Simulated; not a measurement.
Data:

```
Rh
1.0
    0.00000     1.91600     1.96390
    1.91600     0.00000     1.96390
    1.91600     1.91600     0.00000
Rh
1
Direct
  0.00000   0.00000   0.00000
```

No spin polarisation.

The values are results of PBE/PAW, no spin-orbit coupling, not measurements. k-mesh 29×29×29 (Γ-centred); smearing 0.1 eV (Fermi–Dirac).

Task: Predict the band gap.

Result: Zero.

Task: Predict the space group.

Result: I4/mmm (No. 139).

Task: Predict the pressure (mean of the normal stresses, compression positive).

Result: -5.8 GPa.

The cells carry an imposed strain or load. Whether these cells are dynamically stable was not tested. The final runs are not spin-polarised. The cell was made from Rh in the fcc (Cu type) structure (space group Fm-3m, No. 225) by this change: uniaxial strain ε_zz = +2.50 %. Rh lies near a magnetic instability that expansion can trigger; it was not tested.
